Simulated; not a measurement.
Start of a relaxation of (MgO)6/(TiN)6 rock salt (001) superlattice on MgO -3.0%:

```xyz
24
Lattice="2.9175 0.0000 0.0000 0.0000 2.9175 0.0000 0.0000 0.0000 26.0576" Properties=species:S:1:pos:R:3 pbc="T T T"
Mg     0.0000     0.0000     0.0000
O      1.4588     1.4588     0.0000
Mg     1.4588     1.4588     2.1715
O      0.0000     0.0000     2.1715
Mg     0.0000     0.0000     4.3429
O      1.4588     1.4588     4.3429
Mg     1.4588     1.4588     6.5144
O      0.0000     0.0000     6.5144
Mg     0.0000     0.0000     8.6859
O      1.4588     1.4588     8.6859
Mg     1.4588     1.4588    10.8573
O      0.0000     0.0000    10.8573
Ti     0.0000     0.0000    13.0288
N      1.4588     1.4588    13.0288
Ti     1.4588     1.4588    15.2003
N      0.0000     0.0000    15.2003
Ti     0.0000     0.0000    17.3717
N      1.4588     1.4588    17.3717
Ti     1.4588     1.4588    19.5432
N      0.0000     0.0000    19.5432
Ti     0.0000     0.0000    21.7147
N      1.4588     1.4588    21.7147
Ti     1.4588     1.4588    23.8861
N      0.0000     0.0000    23.8861
```

These are PBE (plane waves to 420 eV, PAW) values and carry that method's errors. Scalar-relativistic, without spin–orbit coupling; the runs are not spin-polarised. Its k-point mesh 13×13×2, Fermi–Dirac width 0.05 eV.

Held fixed: cell quantities a, b, angles; free forces relaxed under 0.02 eV/Å.

**Question.** What does it relax into, and how much energy is released?

**Answer.** The energy falls by 0.262 eV, and the end has space group P4/nmm, which the start had and the run cannot lower.

```xyz
24
Lattice="2.9175 0.0000 0.0000 0.0000 2.9175 0.0000 0.0000 0.0000 26.1000" Properties=species:S:1:pos:R:3 pbc="T T T"
Mg     0.0000     0.0000    -0.0019
O      1.4588     1.4588     0.0020
Mg     1.4588     1.4588     2.1768
O      0.0000     0.0000     2.1767
Mg     0.0000     0.0000     4.3506
O      1.4588     1.4588     4.3506
Mg     1.4588     1.4588     6.5244
O      0.0000     0.0000     6.5244
Mg     0.0000     0.0000     8.6982
O      1.4588     1.4588     8.6983
Mg     1.4588     1.4588    10.8769
O      0.0000     0.0000    10.8731
Ti     0.0000     0.0000    13.2142
N      1.4588     1.4588    13.0723
Ti     1.4588     1.4588    15.2706
N      0.0000     0.0000    15.2653
Ti     0.0000     0.0000    17.3668
N      1.4588     1.4588    17.4371
Ti     1.4588     1.4588    19.6083
N      0.0000     0.0000    19.5379
Ti     0.0000     0.0000    21.7044
N      1.4588     1.4588    21.7097
Ti     1.4588     1.4588    23.7609
N      0.0000     0.0000    23.9027
```
